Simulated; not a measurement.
A periodic model of amorphous Si20O40 on bcc Ta (110): The frame is taken from a snapshot of dynamics held at 1485 K (mean kinetic temperature of the stretch 1499 K), run with the CHGNet potential and a short-range wall. O atoms were pushed apart under 1.9 Å during the dynamics, to hinder bonds among them. The film was packed at a set density and make-up, and crystal atoms are held in the hot stages. The stretch lasted under a few ps.

```yaml
crystal:
  lattice:
    - [9.95709, 0.00000, 0.00000]
    - [0.00000, 9.38764, 0.00000]
    - [0.00000, 0.00000, 19.37498]
  atoms:
    - { symbol: Ta, position: [0.00992, 0.02191, 0.01864] }
    - { symbol: Ta, position: [0.17241, 0.28251, 0.02006] }
    - { symbol: Ta, position: [0.98465, 0.52904, 0.99245] }
    - { symbol: Ta, position: [0.19292, 0.76801, 0.00816] }
    - { symbol: Ta, position: [0.30641, 0.04197, 0.00652] }
    - { symbol: Ta, position: [0.50417, 0.29732, 0.02665] }
    - { symbol: Ta, position: [0.32486, 0.50861, 0.02782] }
    - { symbol: Ta, position: [0.49443, 0.75339, 0.97737] }
    - { symbol: Ta, position: [0.62902, 0.01492, 0.00965] }
    - { symbol: Ta, position: [0.82704, 0.27317, 0.02088] }
    - { symbol: Ta, position: [0.66397, 0.51586, 0.00437] }
    - { symbol: Ta, position: [0.84924, 0.80024, 0.02927] }
    - { symbol: Ta, position: [0.16667, 0.00000, 0.13661] }
    - { symbol: Ta, position: [0.00000, 0.25000, 0.13661] }
    - { symbol: Ta, position: [0.16667, 0.50000, 0.13661] }
    - { symbol: Ta, position: [0.00000, 0.75000, 0.13661] }
    - { symbol: Ta, position: [0.50000, 0.00000, 0.13661] }
    - { symbol: Ta, position: [0.33333, 0.25000, 0.13661] }
    - { symbol: Ta, position: [0.50000, 0.50000, 0.13661] }
    - { symbol: Ta, position: [0.33333, 0.75000, 0.13661] }
    - { symbol: Ta, position: [0.83334, 0.00000, 0.13661] }
    - { symbol: Ta, position: [0.66667, 0.25000, 0.13661] }
    - { symbol: Ta, position: [0.83334, 0.50000, 0.13661] }
    - { symbol: Ta, position: [0.66667, 0.75000, 0.13661] }
    - { symbol: Ta, position: [0.00000, 0.00000, 0.25775] }
    - { symbol: Ta, position: [0.16667, 0.25000, 0.25775] }
    - { symbol: Ta, position: [0.00000, 0.50000, 0.25775] }
    - { symbol: Ta, position: [0.16667, 0.75000, 0.25775] }
    - { symbol: Ta, position: [0.33333, 0.00000, 0.25775] }
    - { symbol: Ta, position: [0.50000, 0.25000, 0.25775] }
    - { symbol: Ta, position: [0.33333, 0.50000, 0.25775] }
    - { symbol: Ta, position: [0.50000, 0.75000, 0.25775] }
    - { symbol: Ta, position: [0.66667, 0.00000, 0.25775] }
    - { symbol: Ta, position: [0.83334, 0.25000, 0.25775] }
    - { symbol: Ta, position: [0.66667, 0.50000, 0.25775] }
    - { symbol: Ta, position: [0.83334, 0.75000, 0.25775] }
    - { symbol: Ta, position: [0.18654, 0.95992, 0.38267] }
    - { symbol: Ta, position: [0.98974, 0.21402, 0.37987] }
    - { symbol: Ta, position: [0.14378, 0.47290, 0.37048] }
    - { symbol: Ta, position: [0.01149, 0.77466, 0.38730] }
    - { symbol: Ta, position: [0.51037, 0.98274, 0.37902] }
    - { symbol: Ta, position: [0.33462, 0.23177, 0.37895] }
    - { symbol: Ta, position: [0.52467, 0.48927, 0.37593] }
    - { symbol: Ta, position: [0.34025, 0.72425, 0.39095] }
    - { symbol: Ta, position: [0.80772, 0.96666, 0.36888] }
    - { symbol: Ta, position: [0.65461, 0.24508, 0.37858] }
    - { symbol: Ta, position: [0.84369, 0.52103, 0.38618] }
    - { symbol: Ta, position: [0.64783, 0.73618, 0.41932] }
    - { symbol: Si, position: [0.63732, 0.29174, 0.52903] }
    - { symbol: Si, position: [0.90217, 0.44887, 0.59727] }
    - { symbol: Si, position: [0.76110, 0.99909, 0.80021] }
    - { symbol: Si, position: [0.70688, 0.96371, 0.54425] }
    - { symbol: Si, position: [0.80514, 0.58765, 0.73110] }
    - { symbol: Si, position: [0.15502, 0.59800, 0.53549] }
    - { symbol: Si, position: [0.95085, 0.74897, 0.84755] }
    - { symbol: Si, position: [0.18554, 0.83943, 0.51152] }
    - { symbol: Si, position: [0.44093, 0.65116, 0.71208] }
    - { symbol: Si, position: [0.37460, 0.41639, 0.60726] }
    - { symbol: Si, position: [0.13488, 0.19136, 0.47506] }
    - { symbol: Si, position: [0.35508, 0.04623, 0.48118] }
    - { symbol: Si, position: [0.18718, 0.79592, 0.75167] }
    - { symbol: Si, position: [0.99290, 0.99453, 0.47910] }
    - { symbol: Si, position: [0.64301, 0.82734, 0.69008] }
    - { symbol: Si, position: [0.55099, 0.54141, 0.82388] }
    - { symbol: Si, position: [0.12275, 0.27816, 0.67315] }
    - { symbol: Si, position: [0.28636, 0.03195, 0.62279] }
    - { symbol: Si, position: [0.92984, 0.21733, 0.78908] }
    - { symbol: Si, position: [0.69845, 0.29664, 0.85229] }
    - { symbol: O, position: [0.62432, 0.12881, 0.54856] }
    - { symbol: O, position: [0.47486, 0.13511, 0.95303] }
    - { symbol: O, position: [0.70537, 0.13101, 0.85478] }
    - { symbol: O, position: [0.52499, 0.37853, 0.58863] }
    - { symbol: O, position: [0.69293, 0.61030, 0.79547] }
    - { symbol: O, position: [0.46740, 0.66896, 0.46214] }
    - { symbol: O, position: [0.22084, 0.88282, 0.60579] }
    - { symbol: O, position: [0.25749, 0.43296, 0.53951] }
    - { symbol: O, position: [0.82810, 0.47517, 0.66718] }
    - { symbol: O, position: [0.40199, 0.52767, 0.77483] }
    - { symbol: O, position: [0.00883, 0.37583, 0.93517] }
    - { symbol: O, position: [0.09719, 0.79624, 0.82392] }
    - { symbol: O, position: [0.82196, 0.04338, 0.98326] }
    - { symbol: O, position: [0.98338, 0.58082, 0.56697] }
    - { symbol: O, position: [0.99069, 0.64889, 0.91136] }
    - { symbol: O, position: [0.33309, 0.89944, 0.93510] }
    - { symbol: O, position: [0.68558, 0.34342, 0.93463] }
    - { symbol: O, position: [0.29419, 0.35206, 0.69079] }
    - { symbol: O, position: [0.82711, 0.35707, 0.79548] }
    - { symbol: O, position: [0.11029, 0.57834, 0.45396] }
    - { symbol: O, position: [0.83519, 0.88290, 0.84300] }
    - { symbol: O, position: [0.87458, 0.97644, 0.52905] }
    - { symbol: O, position: [0.35450, 0.80353, 0.76177] }
    - { symbol: O, position: [0.55523, 0.36474, 0.82749] }
    - { symbol: O, position: [0.33042, 0.49026, 0.40438] }
    - { symbol: O, position: [0.83876, 0.71061, 0.44457] }
    - { symbol: O, position: [0.77943, 0.74620, 0.69238] }
    - { symbol: O, position: [0.07035, 0.25072, 0.75395] }
    - { symbol: O, position: [0.85290, 0.09985, 0.74631] }
    - { symbol: O, position: [0.01232, 0.32746, 0.61803] }
    - { symbol: O, position: [0.65251, 0.92420, 0.47056] }
    - { symbol: O, position: [0.55980, 0.61831, 0.89775] }
    - { symbol: O, position: [0.64033, 0.86126, 0.59425] }
    - { symbol: O, position: [0.79960, 0.37178, 0.54253] }
    - { symbol: O, position: [0.15962, 0.11621, 0.65031] }
    - { symbol: O, position: [0.62732, 0.96244, 0.75160] }
    - { symbol: O, position: [0.39153, 0.58591, 0.63758] }
    - { symbol: O, position: [0.22863, 0.16613, 0.93483] }
    - { symbol: O, position: [0.91738, 0.64750, 0.77809] }
    - { symbol: O, position: [0.62916, 0.86952, 0.93814] }
```

The numbers are results of PBE, scalar-relativistic without spin-orbit coupling (plane waves to 420 eV, PAW), not measurements. Sampling: a 2×2×1 Γ-centred mesh; Fermi-Dirac width 0.1 eV; no spin polarisation.

Q: What static pressure (without the ions' kinetic part) does the frame have on this sampling and cutoff?

A: 1.26 GPa

Q: What forces act on the atoms?

A: 
| atom | Fx | Fy | Fz |
|---|---|---|---|
| Ta1 | 1.65 | 0.16 | 0.56 |
| Ta2 | -2.95 | 0.29 | -2.67 |
| Ta3 | 0.64 | 0.50 | 1.98 |
| Ta4 | -0.85 | 0.75 | -0.28 |
| Ta5 | 3.24 | -0.96 | -1.77 |
| Ta6 | -1.05 | -2.47 | -2.28 |
| Ta7 | 0.61 | 1.93 | -0.78 |
| Ta8 | -1.63 | -0.22 | 0.94 |
| Ta9 | -0.73 | 2.34 | -0.64 |
| Ta10 | 0.11 | -0.62 | -1.21 |
| Ta11 | 0.91 | 0.91 | 0.14 |
| Ta12 | -2.04 | -1.67 | -1.48 |
| Ta13 | 0.33 | 0.20 | 0.51 |
| Ta14 | -0.33 | -0.12 | 0.23 |
| Ta15 | -0.38 | 0.47 | 0.46 |
| Ta16 | 0.92 | 0.16 | 0.16 |
| Ta17 | -0.45 | -0.11 | 0.16 |
| Ta18 | 0.00 | 0.29 | 0.74 |
| Ta19 | 0.11 | 0.76 | 0.55 |
| Ta20 | -0.06 | 0.15 | -0.62 |
| Ta21 | -0.15 | 0.32 | 0.41 |
| Ta22 | 0.17 | 0.03 | 0.12 |
| Ta23 | 0.02 | 0.77 | -0.15 |
| Ta24 | -0.11 | 0.19 | -0.91 |
| Ta25 | 0.12 | -0.47 | 0.12 |
| Ta26 | -0.10 | -0.31 | 0.29 |
| Ta27 | -1.12 | 0.19 | -0.82 |
| Ta28 | -0.04 | -0.52 | 0.40 |
| Ta29 | 0.25 | -0.56 | -0.38 |
| Ta30 | -0.04 | -0.03 | 0.53 |
| Ta31 | 0.26 | -0.05 | -0.28 |
| Ta32 | -0.03 | -0.52 | 0.86 |
| Ta33 | -0.44 | 0.09 | -1.34 |
| Ta34 | 0.08 | -0.29 | 0.39 |
| Ta35 | 0.74 | -0.11 | -0.05 |
| Ta36 | 0.18 | 0.00 | 0.68 |
| Ta37 | 0.96 | 3.83 | -0.86 |
| Ta38 | -1.51 | 0.64 | -2.06 |
| Ta39 | -0.83 | -1.26 | -0.50 |
| Ta40 | -0.72 | -4.01 | -1.06 |
| Ta41 | -0.93 | 1.04 | 0.38 |
| Ta42 | 0.14 | 0.53 | 0.03 |
| Ta43 | 0.15 | -0.31 | 0.90 |
| Ta44 | 0.18 | 0.41 | -1.36 |
| Ta45 | 1.18 | 1.80 | 1.07 |
| Ta46 | 1.15 | 0.26 | 0.55 |
| Ta47 | -0.74 | -1.21 | -0.64 |
| Ta48 | -1.61 | -1.96 | -1.49 |
| Si49 | 0.49 | 3.51 | -0.88 |
| Si50 | 0.35 | -1.60 | -2.10 |
| Si51 | -2.34 | 3.15 | -1.05 |
| Si52 | 1.99 | 5.35 | -0.88 |
| Si53 | -1.07 | 1.10 | -0.20 |
| Si54 | -1.33 | -1.98 | 0.57 |
| Si55 | -0.61 | -0.59 | -3.16 |
| Si56 | 0.70 | 1.10 | 1.93 |
| Si57 | -1.78 | 2.44 | 0.94 |
| Si58 | -3.21 | 1.67 | 2.32 |
| Si59 | 2.34 | 0.03 | 1.37 |
| Si60 | -0.68 | 0.31 | 0.71 |
| Si61 | 0.29 | -0.06 | -0.70 |
| Si62 | 2.34 | 0.54 | -2.83 |
| Si63 | -3.54 | 0.57 | -1.04 |
| Si64 | -1.88 | -1.76 | -0.52 |
| Si65 | 3.66 | -0.38 | 2.17 |
| Si66 | 2.43 | 0.61 | -0.97 |
| Si67 | 1.54 | 1.69 | 1.54 |
| Si68 | -0.60 | 2.29 | -0.58 |
| O69 | 1.88 | -2.84 | 1.53 |
| O70 | 2.00 | -0.26 | 2.75 |
| O71 | 0.37 | -3.54 | -0.87 |
| O72 | 1.78 | -1.67 | -1.48 |
| O73 | -1.80 | -1.68 | -1.69 |
| O74 | 2.72 | -0.01 | 0.14 |
| O75 | -0.99 | -2.54 | -2.85 |
| O76 | 0.32 | 1.68 | 2.48 |
| O77 | -2.02 | 1.53 | 3.64 |
| O78 | 3.40 | 2.78 | -0.12 |
| O79 | -0.03 | -1.99 | 1.11 |
| O80 | 1.96 | 1.85 | 0.45 |
| O81 | 0.11 | 0.28 | -0.45 |
| O82 | 2.42 | 0.74 | -0.43 |
| O83 | -1.31 | 1.11 | 0.44 |
| O84 | 0.10 | -3.42 | 1.63 |
| O85 | 1.63 | 0.20 | 0.93 |
| O86 | -2.27 | -0.51 | -4.69 |
| O87 | -1.53 | -0.40 | 1.74 |
| O88 | -1.28 | 1.18 | 0.11 |
| O89 | 2.04 | -2.52 | 1.29 |
| O90 | -4.96 | -0.47 | 4.51 |
| O91 | -0.13 | -1.76 | -1.28 |
| O92 | 1.45 | 0.18 | -0.26 |
| O93 | 0.30 | -1.24 | -0.53 |
| O94 | -0.26 | -0.63 | 0.37 |
| O95 | 1.19 | -0.86 | -0.81 |
| O96 | 0.68 | 1.40 | -1.14 |
| O97 | -0.95 | -2.74 | -0.77 |
| O98 | 0.78 | -0.18 | 0.39 |
| O99 | -0.86 | -0.63 | -3.26 |
| O100 | -0.87 | 0.00 | 2.05 |
| O101 | -1.04 | -2.01 | 5.50 |
| O102 | -1.66 | -0.34 | 0.19 |
| O103 | -1.46 | 0.93 | 0.32 |
| O104 | 1.15 | -2.00 | -1.40 |
| O105 | 0.05 | 0.18 | 0.17 |
| O106 | -1.36 | 0.54 | 2.24 |
| O107 | 3.54 | -0.02 | 2.42 |
| O108 | 0.54 | 0.47 | -0.51 |
(forces in eV/Å)
